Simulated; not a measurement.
Sn, response to strain

Start from Sn (space group I4_1/amd, No. 141; a = 5.9470 Å, c = 3.2123 Å). Axes: x, y, z lie along a, b, c of the conventional cell.

Strains are applied to the cell and any free atomic positions relax; under biaxial strain the out-of-plane vector relaxes too.

Method: PBE (PAW, no SOC).

Candidates:
(a) uniaxial strain ε_xx = +4.28 %
(b) strain tensor (xx, yy, zz, yz, xz, xy) = (+0.39, −0.76, +0.17, −0.08, +2.09, −1.36) %
(c) biaxial strain +2.19 %, plane normal [001], relaxed out of plane
(d) uniaxial strain ε_xx = +1.31 %
(e) uniaxial strain ε_zz = −0.37 %

Notes on the quantities. energy relative to the base: free energy F.

Q: Order them by energy relative to the base, highest first.

A: (a) uniaxial strain ε_xx = +4.28 % (+10 meV/atom), (c) biaxial strain +2.19 %, plane normal [001], relaxed out of plane (+8.2 meV/atom), (b) strain tensor (xx, yy, zz, yz, xz, xy) = (+0.39, −0.76, +0.17, −0.08, +2.09, −1.36) % (+4.7 meV/atom), (d) uniaxial strain ε_xx = +1.31 % (+0.9 meV/atom), (e) uniaxial strain ε_zz = −0.37 % (+0.1 meV/atom)

A biaxial case was relaxed in a doubled cell and then solved in the primitive one. Without a gap, meshes like the base's 16×16×16 leave anisotropic stresses uncertain by several tenths of a GPa, and small strain energies with them. No phonon test of stability was made.
